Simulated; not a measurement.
Si under load (space group R-3m), r2SCAN with spin-orbit coupling, rigid bands. Condition of this run: biaxial stress in (111) of 1.8 GPa (compression positive) (the target of the relaxation). Band gap 0.68 eV, N_c = 3.11e19 cm⁻³ and N_v = 1.17e19 cm⁻³ at 300 K, conductivity masses of 0.285 mₑ (electrons) and 0.326 mₑ (holes). Take k_BT = 0.02585 eV.

Find the intrinsic carrier density and the intrinsic Fermi level.

n_i = √(N_c N_v) exp(−E_g/2k_BT) = 1.91e19 × exp(−13.15) = 3.7e13 cm⁻³. The level lies (k_BT/2) ln(N_v/N_c) = -13 meV from mid-gap (positive towards the conduction band). Each 0.1 eV added to the gap lowers n_i by a factor of 6.9.

What thermal injection velocity √(2k_BT/πm) limits a ballistic channel?

1.01e7 cm/s for electrons and 9.42e6 cm/s for holes, a ratio of √(m_h/m_e) = 1.07, for dilute carriers.

A film of it is 5 nm thick. Estimate the confinement energies in an infinite well.

ħ²π²/(2m t²) = 0.376 eV·nm²/(m/mₑ × t²) gives 52.8 meV for electrons and 46.1 meV for holes, so the gap would widen to about 0.78 eV. Finite barriers and nonparabolic bands lower this, and with several valleys or bands the heaviest mass along the normal sets the lowest level, not this average.

Rigid bands with the computed gap; masses take one relaxation time for all states. Geometry: cell and atoms relaxed with PBEsol.
